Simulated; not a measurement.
System: Al2O3 (C2/m, No. 12, 10 atoms in the cell; start mp-7048; a measured phase of this formula has another space group). Method: LDA (plane waves, PAW).

Settings: plane-wave cutoff 500 eV, 14×14×8 k mesh (along the axes of the cell as run), gaussian smearing 0.02 eV, scalar-relativistic PAW data made under PBE.

Cell (relaxed at this level):

Al2O3 has the monoclinic space group C2/m (No. 12), Pearson symbol mS20. Cell: a = 11.6940 Å, b = 2.8919 Å, c = 5.5845 Å, α = γ = 90.00°, β = 104.08°. Al1 on 4i is coordinated by 4 O at 1.746–1.785 Å (tetrahedral). Al2 on 4i sees 6 O at 1.853–1.980 Å (octahedral). O1 on 4i is coordinated by 1 Al at 1.746 Å and 2 Al at 1.861 Å. O2 on 4i sees 2 Al at 1.746 Å and 1 Al at 1.853 Å (trigonal planar). O3 on 4i is coordinated by 1 Al at 1.785 Å and 3 Al at 1.921–1.980 Å. (Neighbours: up to the widest gap in distance over summed covalent radii, below 1.35, at either atom; cation-cation and far metal-metal contacts left out.)
(The calculation used a cell of 10 atoms; values per cell refer to that cell.)

Task: What does this level give for the band gap?

Result: 
- band gap: 4.84 eV (on the SCF k mesh)

Note: the relaxation could not lower the start's symmetry, so the cell can be a saddle point above a distorted one.

Static lattice: no zero-point or thermal effects.

A start named mp-… is a Materials Project structure, which need not be a measured phase.

The program is a code for electronic structure.
